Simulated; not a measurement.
**BAs, response to strain**

Take BAs in the zinc blende structure (space group F-43m, No. 216) as the base.

```yaml
crystal:
  lattice:
    - [0.00000, 2.40463, 2.40463]
    - [2.40463, 0.00000, 2.40463]
    - [2.40463, 2.40463, 0.00000]
  atoms:
    - { symbol: B, position: [0.00000, 0.00000, 0.00000] }
    - { symbol: As, position: [0.25000, 0.25000, 0.25000] }
```

Cartesian axes are those of the cell as printed.

Strains are applied to the cell and any free atomic positions relax; under biaxial strain the out-of-plane vector relaxes too.

All numbers come from PBE/PAW, spin-orbit coupling left out.

Candidates:
(a) biaxial strain −1.25 %, plane normal [111], relaxed out of plane
(b) biaxial strain −2.08 %, plane normal [111], relaxed out of plane
(c) biaxial strain +0.42 %, plane normal [111], relaxed out of plane
(d) biaxial strain −0.83 %, plane normal [111], relaxed out of plane
(e) biaxial strain −0.42 %, plane normal [111], relaxed out of plane

Question: Order them by out-of-plane strain, highest first.

Answer: (b) biaxial strain −2.08 %, plane normal [111], relaxed out of plane (+0.47 %), (a) biaxial strain −1.25 %, plane normal [111], relaxed out of plane (+0.28 %), (d) biaxial strain −0.83 %, plane normal [111], relaxed out of plane (+0.18 %), (e) biaxial strain −0.42 %, plane normal [111], relaxed out of plane (+0.09 %), (c) biaxial strain +0.42 %, plane normal [111], relaxed out of plane (-0.09 %)

Stability against distortions was not tested.
